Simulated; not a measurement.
The parent structure is Be in the hcp (Mg type) structure (space group P6_3/mmc, No. 194; a = 2.257 Å, c = 3.553 Å).

It is then changed as follows: Hg takes the place of Be on all its sites; the structure is relaxed again.

Levels (PAW): PBEsol (420 eV, without spin-orbit coupling); r2SCAN (500 eV, no spin-orbit coupling).

The geometry is relaxed with PBEsol.

| Property | Result |
|---|---|
| PBEsol pressure | 0.0 GPa |

With r2SCAN at the same geometry, the pressure goes from zero to 3.3 GPa.

Higher levels are single points at the geometry relaxed with the first level. Swap products start from the parent's structure and symmetry; they can be hypothetical, and stability was not tested.
